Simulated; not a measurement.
A working input for a (111) slab of NaCl (cut from a parent of space group no. 225; 24 atoms in the cell) (DFT, PBE, plane waves, PAW files):

Input:
```yaml
# NaCl
crystal:
  lattice:
    - [7.797702, 0.000000, 0.000000]
    - [3.898851, 6.753008, 0.000000]
    - [0.000000, 0.000000, 24.065700]
  atoms:
    - { symbol: Na, position: [0.537224, 0.856388, 0.399452] }
    - { symbol: Na, position: [0.037224, 0.356388, 0.399452] }
    - { symbol: Na, position: [0.537224, 0.356388, 0.399452] }
    - { symbol: Na, position: [0.037224, 0.856388, 0.399452] }
    - { symbol: Na, position: [0.203891, 0.523055, 0.533515] }
    - { symbol: Na, position: [0.703891, 0.023055, 0.533515] }
    - { symbol: Na, position: [0.203891, 0.023055, 0.533515] }
    - { symbol: Na, position: [0.703891, 0.523055, 0.533515] }
    - { symbol: Na, position: [0.870557, 0.189721, 0.667577] }
    - { symbol: Na, position: [0.370557, 0.689721, 0.667577] }
    - { symbol: Na, position: [0.870557, 0.689721, 0.667577] }
    - { symbol: Na, position: [0.370557, 0.189721, 0.667577] }
    - { symbol: Cl, position: [0.703891, 0.023055, 0.332423] }
    - { symbol: Cl, position: [0.203891, 0.523055, 0.332423] }
    - { symbol: Cl, position: [0.703891, 0.523055, 0.332423] }
    - { symbol: Cl, position: [0.203891, 0.023055, 0.332423] }
    - { symbol: Cl, position: [0.370557, 0.689721, 0.466485] }
    - { symbol: Cl, position: [0.870557, 0.189721, 0.466485] }
    - { symbol: Cl, position: [0.370557, 0.189721, 0.466485] }
    - { symbol: Cl, position: [0.870557, 0.689721, 0.466485] }
    - { symbol: Cl, position: [0.037224, 0.356388, 0.600548] }
    - { symbol: Cl, position: [0.537224, 0.856388, 0.600548] }
    - { symbol: Cl, position: [0.037224, 0.856388, 0.600548] }
    - { symbol: Cl, position: [0.537224, 0.356388, 0.600548] }
kpoints:
  mp_grid: { grid: [4, 4, 1] }
hamiltonian:
  xc: pbe
  pseudopotentials: { paw: { folder: ./paw }, kind: paw }
efield:
  axis: 3
  dipole_correction: true
scf:
  occupations: { method: fermi_dirac, width: 0.05 }
output:
  forces: true
  eigenvalues: true
```

The run converged in 22 iterations: free energy E − TS (on the zero of these files) -30823.7957 eV; Fermi level (on the code's own zero) -1.95 eV; largest force (vector length) 0.678 eV/Å. Each of these slips is then made, one at a time:

(1)
```diff
-  mp_grid: { grid: [4, 4, 1] }
+  mp_grid: { grid: [4, 4, 3] }
```

(2)
```diff
-  occupations: { method: fermi_dirac, width: 0.05 }
+  occupations: { method: fixed }
```

**Question.** What happens in each case?

**Answer.** 
(1) K-points along the vacuum direction. The run converged in 21 iterations, and against the sound input the free energy is nearly the same (within 1 meV/atom) and the largest force stays at 0.678 eV/Å.

(2) Fixed (insulator-type) occupations in a slab without a gap. The run converged in 35 iterations without an error; against the sound input the free energy goes up by 4.2 meV/atom and the largest force moves little (0.678 to 0.676 eV/Å). The full log also holds (shortened here): “WARN: iter 2: σ=0 fill of 96 bands saw a band overlap (occupied -2.5094 eV > unoccupied -2.6272 eV) — on an unconverged iterate often a transient of an (band_overlap_at_count)” and “WARN: iter 5: σ=0 fill of 96 bands saw a band overlap (occupied -2.8165 eV > unoccupied -2.8513 eV) — on an unconverged iterate often a transient of an (band_overlap_at_count)”.

The starting cell comes from a database of computed structures (which also holds hypothetical and non-ambient phases and stackings), without a prior relaxation at this level. The slab is cut from that crystal, and its faces are unrelaxed. Its lattice was rescaled in the plane by a random factor within 2.5 % of one. Spin polarisation is off, though cut faces can carry moments; the slab is polar, with one face of Na and the other of Cl, and its surface states leave it without a gap, whereas bulk NaCl is an insulator.

Left out of this page: 1 run of the series stopped by limits of time or memory; 2 runs of the series outside the window shown, repeating another row's setting, or not comparable.
